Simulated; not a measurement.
(AlAs)6/(InAs)6 zinc blende (001) superlattice on AlAs -3.0%

A (001) superlattice of 6 double layers of AlAs and 6 of InAs (both in the zinc blende type), in-plane lattice that of AlAs strained by -3 %; the cell holds Al6As12In6.

All values below come from PBE (plane waves to 420 eV, PAW). No spin–orbit coupling; PBE gaps are too small against experiment. Its k-point mesh 8×8×1, Fermi–Dirac width 0.01 eV.

| Quantity | Value |
|---|---|
| period | 38.13 Å |
| in-plane lattice vector | 3.930 Å |
| strain of bulk AlAs held on this lattice, in plane and along the normal | -2.99 %, then +2.71 % |
| strain of bulk InAs held on this lattice, in plane and along the normal | -10.18 %, then +10.31 % |
| PBE gap of the superlattice over the mesh and listed points off it | under 0.05 eV |

```xyz
24
Lattice="3.9297 0.0000 0.0000 0.0000 3.9297 0.0000 0.0000 0.0000 38.1263" Properties=species:S:1:pos:R:3 pbc="T T T"
Al     0.0000     0.0000     0.0832
As     1.9648     0.0000     1.5582
Al     1.9648     1.9648     3.0313
As     0.0000     1.9648     4.5029
Al     0.0000     0.0000     5.9742
As     1.9648     0.0000     7.4454
Al     1.9648     1.9648     8.9166
As     0.0000     1.9648    10.3878
Al     0.0000     0.0000    11.8594
As     1.9648     0.0000    13.3326
Al     1.9648     1.9648    14.8075
As     0.0000     1.9648    16.2586
In     0.0000     0.0000    17.9764
As     1.9648     0.0000    19.6795
In     1.9648     1.9648    21.3847
As     0.0000     1.9648    23.0925
In     0.0000     0.0000    24.8003
As     1.9648     0.0000    26.5085
In     1.9648     1.9648    28.2168
As     0.0000     1.9648    29.9246
In     0.0000     0.0000    31.6324
As     1.9648     0.0000    33.3375
In     1.9648     1.9648    35.0407
As     0.0000     1.9648    36.7584
```
